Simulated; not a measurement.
Structure of amorphous germanium selenide (Ge45Se45) (periodic cell):

```xyz
90
Lattice="13.0984 0.3756 0.4002 0.3756 13.4660 0.0988 0.4002 0.0988 13.0522" Properties=species:S:1:pos:R:3 pbc="T T T"
Ge     1.1020    11.9803     8.3606
Ge    11.0431    12.9667     2.6333
Ge     3.4624     6.8247    12.4092
Ge     3.8448    13.5066     5.9229
Ge     4.0674    12.3077     2.5816
Ge     0.5874     7.9032     3.0017
Ge     3.7346     3.8055     4.4700
Ge    10.3766     9.9201     7.9989
Ge     1.1112     5.0156     6.5832
Ge     8.6370     4.0454     9.5683
Ge     7.7895     9.5678     2.9177
Ge     7.9832    10.3961    10.8941
Ge     4.9840    10.2324    12.9362
Ge     6.5400     2.6802     9.5934
Ge     0.9734     4.6296    10.2359
Ge     2.8900     0.5615    11.7326
Ge     9.6982    12.0063    12.5915
Ge     5.7240     3.4063    11.8887
Ge    10.7933    10.4599     3.6736
Ge     0.9720     1.7588     1.6633
Ge     3.8259     8.3044     5.3123
Ge     9.4460     0.4814     7.6943
Ge     4.1308     6.7221     1.6357
Ge     0.4739    12.0323     3.8738
Ge     4.9392     8.1930     7.8102
Ge     6.7772     9.4810     6.5877
Ge    11.2192     2.6533     5.0259
Ge    12.6918     1.0845    11.1850
Ge     5.8791     1.4803     6.5770
Ge     8.9172     7.0201     7.8205
Ge     6.0391     7.0131     4.5919
Ge     4.0288    10.0835     9.2820
Ge    10.7407     5.5529     1.4257
Ge    12.6065     8.7343    12.9730
Ge     7.5120    11.6517     1.3812
Ge     7.8932    12.9643     5.1077
Ge     1.2394     1.3120     6.3320
Ge     0.9932     6.2632    12.2934
Ge     9.0986     5.7962    11.5191
Ge    12.6230     7.7693     8.6991
Ge    11.3303    10.3692    11.4312
Ge     8.3345     3.1963     1.3636
Ge     6.7294    13.3544    12.8361
Ge     4.8861     5.4175     7.2153
Ge    11.6401     3.9451     7.9526
Se     9.8686     8.7443    10.3961
Se    10.0640     7.7717     0.8059
Se     7.9362    10.8200     8.2770
Se     6.7400     8.6698    12.0208
Se     2.8197    11.5103     4.7609
Se     3.5468     4.4221     2.0435
Se    10.2840     2.2482     9.4459
Se     4.0548     1.0791     3.6406
Se     9.2913     4.8647     3.1517
Se     8.7373     1.8295     5.6159
Se     0.9778     2.2940     8.6026
Se     9.8976    11.6296     5.6966
Se     4.5190     2.9948     8.2907
Se     0.9504     2.3337    12.2367
Se    12.2728     0.4363     6.1487
Se     6.2574     4.6693     5.1060
Se    11.4439     1.8473     2.5984
Se    10.5899     4.0211    12.7294
Se     9.0611     4.6447     7.2490
Se    13.1286     5.5001     1.7896
Se     4.0495     4.9445    10.9530
Se    13.1221    10.0223     1.6047
Se     8.4966    13.5192     2.6939
Se     6.5680     6.5525     8.8530
Se     8.2945     7.8753     5.4704
Se    12.2134     6.7194     6.4497
Se     4.7273     1.7196     0.5762
Se     1.9637     9.7075     7.9616
Se     1.9042     6.4208     8.6923
Se     2.5777     6.1573     4.9278
Se     8.3981     0.7323    11.7870
Se     5.4828    12.0816    11.1878
Se     0.9712     3.1311     4.7133
Se     6.2155    10.6902     4.4917
Se     1.6408    12.1903    10.8289
Se     6.9133     0.4583     8.6812
Se     3.1198     9.0918    11.4701
Se    12.8374    10.1127     5.1680
Se    11.9195    12.8733    13.3132
Se    11.6923     5.6306     9.9337
Se    11.7118    11.8053     9.4575
Se     7.0985     4.9525    13.1083
Se     3.0552     8.6707     2.6061
Se     6.5176     7.2866     2.1670
Se     2.0410    12.8420     1.0591
```

These are PBE-D3(BJ), scalar-relativistic without spin-orbit coupling, PAW (unnamed code default set, large-core Se) (plane waves to 420 eV) values and carry that method's errors.

It comes from a melt-quench run on a machine-learned potential (CHGNet), relaxed afterwards by DFT. The hot cell started wider than the set density and was brought back towards it in steps. It is the lowest in DFT energy of 8 quenches. It is a model cell: composition and starting density were chosen by hand, and all elements were melted together. The geometry includes D3(BJ) dispersion. Its density started from a set value of 4.93 and ended at 4.93 g/cm³. Cooling (nominally 30 K/ps over its main leg) ran many orders faster than in experiment, which tends to leave more defects and strain. One small periodic cell is one sample of the glass; other quenches scatter about these values. Volume and shape were free in the relaxation.

Neighbours within Ge-Ge 2.85 Å, Ge-Se 2.92 Å, Se-Se 2.76 Å count as bonded.

Give the coordination numbers, mean bond lengths and angles.


```json
{
 "Mean coordination of Ge": "3.56 (1 with 2, 20 with 3, 22 with 4, 2 with 5)",
 "Mean coordination of Se": "2.71 (13 with 2, 32 with 3)",
 "Mean Ge-Se bond": "2.567 Å (spread 0.120 Å, 122 counted)",
 "Mean Ge-Ge bond": "2.609 Å (spread 0.083 Å, 19 counted)",
 "Bond angle at Ge": "mean 103.4°, spread 18.6°",
 "Bond angle at Se": "mean 99.5°, spread 15.7°"
}
```
